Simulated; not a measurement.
**PbI2 (R-3m, No. 166)**

Calculation: PBE-D4 (plane waves, PAW).

Numerical settings: plane-wave cutoff 500 eV, 10×10×10 k mesh, gaussian smearing 0.02 eV, scalar-relativistic PAW data made under PBE.

Cell (relaxed at this level):

```yaml
crystal:
  lattice:
    - [2.27213, 1.31182, 7.03868]
    - [-2.27213, 1.31182, 7.03868]
    - [0.00000, -2.62363, 7.03868]
  atoms:
    - { symbol: Pb, position: [0.00000, 0.00000, 0.00000] }
    - { symbol: I, position: [0.75648, 0.75648, 0.75648] }
    - { symbol: I, position: [0.24352, 0.24352, 0.24352] }
```

| Quantity | Result |
|---|---|
| band gap | 2.20 eV (on the SCF k mesh) |

Spin–orbit coupling is not included; with these elements it can move the gap by several tenths of an eV or more.

Computed values are for the static lattice.
